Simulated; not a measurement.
Structures of equal composition on the (115) surface of germanium: 2 pairs of surface atoms bonded, Cl on 5 of 6 dangling bonds, none on a paired Ge at depth 0.0 Å; 2 pairs of surface atoms bonded, Cl on 5 of 6 dangling bonds, none on a one-bond Ge at depth 0.8 Å; 2 pairs of surface atoms bonded, Cl on 5 of 6 dangling bonds, none on a paired Ge at depth 1.1 Å. The slabs are 2x1 cells, and the counts of pairs and bonds and the moments are for such a cell, while energies are per 1x1 cell. The slabs share one bottom face, and each structure is named by its start. These are constructed structures in small cells; real faces may alloy, dewet or reconstruct in larger ones, and not all known structures of the face are among them. Slabs of about 15 Å with all that they carry, Fermi-Dirac smearing of 0.025 eV. Bottom of the slabs: built like the top, H on every dangling bond, free. Relaxed from the named starts with such symmetry as they have, on meshes of like density; energies extrapolated to zero smearing; no spin-orbit coupling, no U. Spin-polarised runs, if any, are marked in brackets, and their order is one that fits the cell; the others ran without spin. Where a second, spin-polarised start was run, the lower counts.

All values below come from PBE (plane waves to 420 eV, PAW).

Order them by energy per 1x1 cell (lowest first) at the level PBE.

2 pairs of surface atoms bonded, Cl on 5 of 6 dangling bonds, none on a paired Ge at depth 1.1 Å (0.000 eV [spin, 1.0 μB a cell], gap 0.21 eV on the mesh), 2 pairs of surface atoms bonded, Cl on 5 of 6 dangling bonds, none on a one-bond Ge at depth 0.8 Å (0.013 eV [spin, 1.0 μB a cell], gap 0.26 eV on the mesh), 2 pairs of surface atoms bonded, Cl on 5 of 6 dangling bonds, none on a paired Ge at depth 0.0 Å (0.051 eV [spin, 1.0 μB a cell], gap 0.23 eV on the mesh)
